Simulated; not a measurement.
Amorphous cells of 8 compositions: the gap between the highest filled and lowest empty level at the zone centre, by PBE and by a single point of HSE06 on the same geometry (PBE, scalar-relativistic without spin-orbit coupling (plane waves to 420 eV, PAW); exact exchange cut at the cells' faces). The networks come from melt-quench runs on the CHGNet potential at compositions and starting densities chosen by hand, with anions pushed apart in the CHGNet dynamics, and DFT then relaxed them. The cells are small and were quenched far faster than real films, so single cells scatter. Defect or tail levels can set these gaps. The rows are the first to finish with both values and no moments.

| cell | PBE gap x (eV) | HSE06 gap y (eV) |
|---|---|---|
| A (Si24O48Cu2, 2.35 g/cm3) | 1.77 | 3.11 |
| B (Si24O48Ag2, 2.45 g/cm3) | 1.88 | withheld |
| C (Si24O47S, 2.21 g/cm3) | 2.22 | 3.80 |
| D (Si24O48C, 2.16 g/cm3) | 3.31 | 4.54 |
| E (Si24O45N2, 2.20 g/cm3) | 3.49 | 5.26 |
| F (Si24O48Mg, 2.23 g/cm3) | 4.31 | 6.04 |
| G (Si24O47Cl2, 2.21 g/cm3) | 5.13 | 6.72 |
| H (Si24O47F2, 2.21 g/cm3) | 5.19 | 7.03 |

Question: Fit a straight line through the 7 full rows and predict the withheld value for B (Si24O48Ag2, 2.45 g/cm3).

Answer: Means: x = 3.631, y = 5.214. Slope = Σ(Δx Δy) / Σ(Δx²) = 11.77 / 10.72 = 1.1; the r.m.s. residual is 0.170. Prediction: 5.214 + 1.1 × (1.88 − 3.631) = 3.29. The run gave 2.80, 0.49 below the line.
